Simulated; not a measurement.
Worked example: self-consistent single point of GeO2 (P3_121, 9 atoms in the cell) in the unnamed code.

Method: HSE06, PAW files made with PBE (plane waves; the unnamed code).

```
CELL_PARAMETERS angstrom
      4.90965     0.00000     0.00000
     -2.45483     4.25188     0.00000
      0.00000     0.00000     5.58684
ATOMIC_POSITIONS crystal
  Ge 0.55065 0.55065 0.00000
  Ge 0.44935 0.00000 0.33333
  Ge 0.00000 0.44935 0.66667
  O  0.30465 0.39560 0.75600
  O  0.60440 0.90905 0.08933
  O  0.09095 0.69535 0.42267
  O  0.39560 0.30465 0.24400
  O  0.90905 0.60440 0.91067
  O  0.69535 0.09095 0.57733
```

Reference input (self-consistent single point, DFT, PBE0, plane waves, PAW files made with PBE): basis.ecutwfc = 420 eV; kpoints.mp_grid.grid = 4 4 3; hamiltonian.xc = pbe0; hamiltonian.pseudopotentials = {kind: paw} (the program's default PAW files); scf.occupations.method = fixed. This run's input differs from it in these lines:

Unnamed-code input:
```diff
@@ -21,3 +21,3 @@
 hamiltonian:
-  xc: pbe0
+  xc: hse06
   pseudopotentials:
```

The program printed (abridged):

```
   [... inner SCF lines left out ...]
SCF 1 stopped early in 6 iterations: F = -16288.615567 eV  dr2 = 4.07e-5
Functional: x = pbe(κ = 0.804, μ = 0.2195149727645171) + 0.25 (exact − pbe) at short range (hse, ω = 0.20786987370883472 Å⁻¹), c = pbe(β = 0.06672455060314922); HSE06 as pw.x's `hse` composes it (authors' and Libxc's form: `xc: wpbeh`)
Exchange kernel: α = 0.2500, screened, ω = 0.2079 Å⁻¹, Wigner–Seitz truncation, v(0) = 1042.2733 eV·Å³, q-mesh 4×4×3, nearest image of the exchange supercell L = 16.76 Å, pair-density grid 24×24×27, without the augmentation charges, whose exchange [...]
SCF 2 stopped early in 5 iterations: F = -16290.673636 eV  dr2 = 6.39e-6
hybrid outer 1: dexx = +3.545e-2 eV, tail = 2.74e-4 eV
Exchange kernel: α = 0.2500, screened, ω = 0.2079 Å⁻¹, Wigner–Seitz truncation, v(0) = 1042.2733 eV·Å³, q-mesh 4×4×3, nearest image of the exchange supercell L = 16.76 Å, pair-density grid 24×24×27, without the augmentation charges, whose exchange [...]
SCF 3 converged in 4 iterations: F = -16290.673935 eV  dr2 = 2.12e-9
hybrid outer 2: dexx = +1.328e-6 eV, tail = 5.75e-8 eV, Δε = 4.22e-3 eV (about 1.09e-4 eV left of the loop's levels), ΔF = 5.52e-3 eV/Å (tail 6.27e-4)
hybrid SCF converged: 2 outer / 9 inner (+6 warm-up), last move |dexx| = 1.33e-6 eV, tail = 5.75e-8 eV
Stability not checked (fock_operator)
Free energy (F): -16290.673935 eV
Frozen-core exchange: fock
Internal energy: -16290.673935 eV  (E = F + TS)
E sigma→0 (E₀):  -16290.673935 eV
Fermi energy:    2.843417 eV
--- Forces (eV/Å), atoms counted from 1 ---
  atom   1  Ge    -0.01125887    -0.01950093     0.00000000
  atom   2  Ge     0.02251774     0.00000000     0.00000000
  atom   3  Ge    -0.01125887     0.01950093     0.00000000
  atom   4  O      0.25968290    -0.24641672    -0.20669981
   [... lines left out ...]
  atom   9  O      0.08356169    -0.34810035     0.20669981
--- Stress (GPa, compression-positive) ---
        7.769153       0.000000       0.000000
        0.000000       7.769153      -0.000000
        0.000000      -0.000000       8.080437
  P = ⅓ Tr σ = 7.8729 GPa (78.729 kbar)
  The stress holds the Pulay correction. Without it, at fixed plane waves, as pw.x and ABINIT print it: P = 7.4473 GPa
```

The run converged, with 15 iterations in all over 3 SCF loops. Against the reference run the pressure moves little (7.79 to 7.87 GPa), the largest force stays at 0.413 eV/Å and the gap on the mesh goes from 6.613 to 5.864 eV.

The starting cell comes from a database of computed structures (which also holds hypothetical and non-ambient phases and stackings), without a prior relaxation at this level. Its lattice was rescaled by a random factor within 2.5 % of one. With a pressure of about 8 GPa the cell is away from its equilibrium volume at this level. The unnamed code's pressure includes its estimate of the finite-basis (Pulay) stress.

Cost on one core of a shared machine: roughly 50 s.
